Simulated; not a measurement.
Take La2O3 (space group P-3m1, No. 164) as the base.

```
CELL_PARAMETERS angstrom
      3.94042     0.00000     0.00000
     -1.97021     3.41251     0.00000
      0.00000     0.00000     6.18831
ATOMIC_POSITIONS crystal
  La 0.33333 0.66667 0.24738
  La 0.66667 0.33333 0.75262
  O  0.00000 0.00000 0.00000
  O  0.33333 0.66667 0.64529
  O  0.66667 0.33333 0.35471
```

Level of theory: plane-wave PAW DFT at the PBE level (unnamed code 420 eV), spin-orbit coupling left out, earlier PAW set.

Carriers are added at fixed cell with a uniform background, the atoms relaxed and spin polarisation left out (holes in flat O 2p bands may order magnetically, which was not tried); the Fermi–Dirac width is that of 300 K.

One change was made to it. Results:

The Fermi level relative to the doped band's edge (positive inside the band; to 0.05 eV) is +0.10 eV; the gap between the host's bands grows by 0.331 eV to 4.17 eV; the gap character changes from indirect, L → M to indirect, H–A (21 % along) → M.

### Question
What was done to the base?
(A) holes 3.0×10^21 cm⁻³
(B) electrons 5.0×10^21 cm⁻³
(C) holes 7.0×10^21 cm⁻³

### Answer
C, holes 7.0×10^21 cm⁻³. For comparison, the gap between the host's bands in the other runs: electrons 5.0×10^21 cm⁻³ gives 3.80 eV; holes 3.0×10^21 cm⁻³ gives 3.99 eV.

Carriers are added with a uniform compensating background; total energy and stress of such cells depend on the potential's zero and are not compared; many-body gap narrowing is missing at this level. Whether these cells are dynamically stable was not tested.
